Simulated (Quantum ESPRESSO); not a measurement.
# A self-consistent single point of Y3Mg (Pm-3m, 4 atoms in the cell) with Quantum ESPRESSO

Method: PBEsol, SSSP 1.1.2 efficiency (PBE) pseudopotentials (plane waves; Quantum ESPRESSO).

Input as run:

```fortran
&control
  calculation = 'scf'
  prefix = 'run'
  outdir = './tmp'
  pseudo_dir = './'
  tprnfor = .true.
  tstress = .true.
/
&system
  ibrav = 0
  celldm(1) = 9.2295849091
  nat = 4
  ntyp = 2
  ecutwfc = 40
  ecutrho = 320
  occupations = 'smearing'
  smearing = 'gauss'
  degauss = 0.0073499
  input_dft = 'pbesol'
/
&electrons
  conv_thr = 1.0d-10
  mixing_beta = 0.7
/
ATOMIC_SPECIES
Y     88.9058  Y_pbe_v1.uspp.F.UPF
Mg    24.3050  Mg.pbe-n-kjpaw_psl.0.3.0.UPF
ATOMIC_POSITIONS crystal
Y     0.5000000000    0.5000000000    0.0000000000
Y     0.0000000000    0.5000000000    0.5000000000
Y     0.5000000000    0.0000000000    0.5000000000
Mg    0.0000000000    0.0000000000    0.0000000000
K_POINTS automatic
6 6 6  1 1 1
CELL_PARAMETERS alat
   1.0000000000     0.0000000000     0.0000000000
   0.0000000000     1.0000000000     0.0000000000
   0.0000000000     0.0000000000     1.0000000000
```

Output, abridged:

```
     file Mg.pbe-n-kjpaw_psl.0.3.0.UPF: wavefunction(s)  3S renormalized

     Message from routine setup:
     using ibrav=0 with symmetry is DISCOURAGED, use correct ibrav instead
     G-vector sticks info
     --------------------
     sticks:   dense  smooth     PW     G-vecs:    dense   smooth      PW
     Sum        2177    1085    317                76117    26961    4169

     bravais-lattice index     =            0
     lattice parameter (alat)  =       9.2296  a.u.
     unit-cell volume          =     786.2244 (a.u.)^3
     number of atoms/cell      =            4
     number of atomic types    =            2
     number of electrons       =        35.00
     number of Kohn-Sham states=           22
     kinetic-energy cutoff     =      40.0000  Ry
     charge density cutoff     =     320.0000  Ry
     scf convergence threshold =      1.0E-10
     mixing beta               =       0.7000
     number of iterations used =            8  plain     mixing
     Exchange-correlation= PBESOL
                           (   1   4  10   8   0   0   0)

     crystal axes: (cart. coord. in units of alat)
               a(1) = (   1.000000   0.000000   0.000000 )
               a(2) = (   0.000000   1.000000   0.000000 )
               a(3) = (   0.000000   0.000000   1.000000 )

     reciprocal axes: (cart. coord. in units 2 pi/alat)
               b(1) = (  1.000000  0.000000  0.000000 )
               b(2) = (  0.000000  1.000000  0.000000 )
               b(3) = (  0.000000  0.000000  1.000000 )

     ./Y_pbe_v1.uspp.F.UPF
     Pseudo is Ultrasoft + core correction, Zval = 11.0
     Using radial grid of  885 points,  6 beta functions with:
     Q(r) pseudized with  6 coefficients,  rinner =    1.200   1.200   1.200
                                                       1.200   1.200

     ./Mg.pbe-n-kjpaw_psl.0.3.0.UPF
     Pseudo is Projector augmented-wave + core cor, Zval =  2.0
     Shape of augmentation charge: PSQ
     Using radial grid of 1129 points,  4 beta functions with:
     Q(r) pseudized with 0 coefficients

     atomic species   valence    mass     pseudopotential
     Y                11.00    88.90580     Y ( 1.00)
     Mg                2.00    24.30500     Mg( 1.00)

     48 Sym. Ops., with inversion, found

   Cartesian axes

     site n.     atom                  positions (alat units)
         1        Y      tau(   1) = (   0.5000000   0.5000000   0.0000000  )
         2        Y      tau(   2) = (   0.0000000   0.5000000   0.5000000  )
         3        Y      tau(   3) = (   0.5000000   0.0000000   0.5000000  )
         4        Mg     tau(   4) = (   0.0000000   0.0000000   0.0000000  )

     number of k points=    10  Gaussian smearing, width (Ry)=  0.0073
                       cart. coord. in units 2pi/alat
        k(    1) = (   0.0833333   0.0833333   0.0833333), wk =   0.0740741
        k(    2) = (   0.0833333   0.0833333   0.2500000), wk =   0.2222222
        k(    3) = (   0.0833333   0.0833333   0.4166667), wk =   0.2222222
   [... 7 lines left out ...]

     Dense  grid:    76117 G-vectors     FFT dimensions: (  54,  54,  54)

     Smooth grid:    26961 G-vectors     FFT dimensions: (  40,  40,  40)

     Initial potential from superposition of free atoms

     starting charge      34.9857, renormalised to      35.0000

     negative rho (up, down):  1.269E-01 0.000E+00

     Self-consistent Calculation

     iteration #  1     ecut=    40.00 Ry     beta= 0.70
     Davidson diagonalization with overlap
     ethr =  1.00E-02,  avg # of iterations =  2.0

     Threshold (ethr) on eigenvalues was too large:
     Diagonalizing with lowered threshold

     Davidson diagonalization with overlap
     ethr =  7.59E-05,  avg # of iterations =  3.0

     negative rho (up, down):  1.267E-01 0.000E+00

     total energy              =    -294.60211789 Ry
     estimated scf accuracy    <       0.03049516 Ry

     iteration #  2     ecut=    40.00 Ry     beta= 0.70
     Davidson diagonalization with overlap
     ethr =  8.71E-05,  avg # of iterations =  2.0

     negative rho (up, down):  1.274E-01 0.000E+00

     total energy              =    -294.60653969 Ry
     estimated scf accuracy    <       0.01017790 Ry

     iteration #  3     ecut=    40.00 Ry     beta= 0.70
     Davidson diagonalization with overlap
     ethr =  2.91E-05,  avg # of iterations =  2.0

     negative rho (up, down):  1.278E-01 0.000E+00

     total energy              =    -294.60894266 Ry
     estimated scf accuracy    <       0.00178630 Ry

   [... 4 blocks of this kind left out ...]

     iteration #  8     ecut=    40.00 Ry     beta= 0.70
     Davidson diagonalization with overlap
     ethr =  5.53E-12,  avg # of iterations =  5.7

     negative rho (up, down):  1.278E-01 0.000E+00

     total energy              =    -294.60944557 Ry
     estimated scf accuracy    <          2.0E-10 Ry

     iteration #  9     ecut=    40.00 Ry     beta= 0.70
     Davidson diagonalization with overlap
     ethr =  5.70E-13,  avg # of iterations =  5.5

     negative rho (up, down):  1.278E-01 0.000E+00

     End of self-consistent calculation

          k = 0.0833 0.0833 0.0833 (  3338 PWs)   bands (ev):

   -33.8477 -33.7500 -33.7500 -14.1271 -14.0928 -14.0928 -13.7760 -13.7760
   -13.7518 -13.6311 -13.5926 -13.5926   3.7011   6.4568   7.7583   7.7583
     8.2086   8.3404   8.3404   9.9865  10.2413  10.2413

          k = 0.0833 0.0833 0.2500 (  3365 PWs)   bands (ev):

   -33.8363 -33.7614 -33.7499 -14.1102 -14.0567 -14.0188 -13.8106 -13.7923
   -13.7396 -13.7043 -13.6139 -13.6118   4.1428   6.6181   7.3806   8.1804
     8.2156   8.4636   8.5769   9.7237   9.9530  10.1603

   [... 8 blocks of this kind left out ...]

     the Fermi energy is     8.6785 ev

!    total energy              =    -294.60944557 Ry
     estimated scf accuracy    <          3.3E-11 Ry
     smearing contrib. (-TS)   =      -0.00194056 Ry
     internal energy E=F+TS    =    -294.60750501 Ry

     The total energy is F=E-TS. E is the sum of the following terms:
     one-electron contribution =     -77.17952196 Ry
     hartree contribution      =      46.74070490 Ry
     xc contribution           =     -66.74325504 Ry
     ewald contribution        =    -166.97301820 Ry
     one-center paw contrib.   =     -30.45241472 Ry

     convergence has been achieved in   9 iterations

     negative rho (up, down):  1.278E-01 0.000E+00

     Forces acting on atoms (cartesian axes, Ry/au):

     atom    1 type  1   force =     0.00000000    0.00000000    0.00000000
   [... zero for the other atoms too ...]

     Total force =     0.000000     Total SCF correction =     0.000000

     negative rho (up, down):  1.278E-01 0.000E+00
          total   stress  (Ry/bohr**3)                   (kbar)     P=       -5.15
  -0.00003501   0.00000000   0.00000000           -5.15        0.00        0.00
   0.00000000  -0.00003501   0.00000000            0.00       -5.15        0.00
   0.00000000   0.00000000  -0.00003501            0.00        0.00       -5.15

   JOB DONE.
```

The run converged in 9 iterations.

The starting cell comes from a database of computed structures (which also holds hypothetical and non-ambient phases and stackings), without a prior relaxation at this level. Its lattice was rescaled by a random factor within 2.5 % of one.
